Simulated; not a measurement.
The program is run on CsCl (Pm-3m, 2 atoms in the cell), and the run fails. The aim is a self-consistent single point with DFT, PBE, plane waves, PAW files.

Cell that was meant: a = 4.1827 Å, b = 4.1827 Å, c = 4.1827 Å, α = 90.00°, β = 90.00°, γ = 90.00°.

Part of the input:

Input:
```yaml
  pseudopotentials: { paw: { folder: ./paw }, kind: paw }
scf:
  occupations: { method: fixed }
  max_iter: 3
output:
  forces: true
  eigenvalues: true
```

Output (repeated stretches shortened):

```
SCF iter   1: F=—  HF=-6754.869985 eV  |F-HF|=—  |Δ(HF+E_count)|=         —  Δρ=3.66e-2  dr2=1.75e0  ethr=3.10e-3  ⟨swp⟩=7.2  Hψ=3372  notcnv=0
all-band conjugate gradients solve this SCF's bands
preconditioner: auto → none
SCF iter   2: F=—  HF=-6754.311844 eV  |F-HF|=—  |Δ(HF+E_count)|=   5.58e-1  Δρ=1.22e-2  dr2=1.62e-1  ethr=3.10e-3  ⟨swp⟩=8.2  Hψ=2634  notcnv=0
SCF iter   3: F=—  HF=-6754.270520 eV  |F-HF|=—  |Δ(HF+E_count)|=   4.13e-2  Δρ=3.98e-3  dr2=1.02e-2  ethr=1.02e-3  ⟨swp⟩=6.3  Hψ=1972  notcnv=0
Error: did not converge after 3 iterations: dr2 = 1.02e-2 (threshold 1.00e-7), under the density mixer `msr1`, which `scf.mixing.algorithm: auto` chose by the deck's other keys (type `scf.mixing.algorithm: msr1` to keep it); at k-index 0, counted from 0 in this SCF's own list of k-points, the highest band that the last eigensolve's fill by count filled, 2.624028 eV, and the lowest that it left empty, 7.623228 eV, lay 4.999e0 eV apart, the closest at any k-point: where those lie closer than the levels still move from one iteration to the next, and no symmetry of the run holds them equal, such a fill need not settle, and opposed starting moments at zero total moment, or else a [...]
```

Problem. Find the mistake and give the fix.

Solution. The fault is an iteration limit that is too low. The loop is cut before its threshold is met, so whatever is printed at the end is not self-consistent. To fix it, raise the limit, or leave it to the default. The run ended unconverged after 3 iterations.

An input that runs soundly differs in these lines (not the only fix; some lines may just follow from the change or write a value another way):
```diff
-  max_iter: 3
```

With that input, the run converged in 7 iterations: free energy E − TS (on the zero of these files) -6754.2757 eV; top of the valence band (on the code's own zero) 2.67 eV; gap on the k-point mesh 5.08 eV; pressure 0.25 GPa (DFT, PBE, plane waves, PAW files).

On the sound input: the starting cell comes from a database of computed structures (which also holds hypothetical and non-ambient phases and stackings), without a prior relaxation at this level. Its lattice was rescaled by a random factor within 2.5 % of one. The program's pressure includes its estimate of the finite-basis (Pulay) stress.
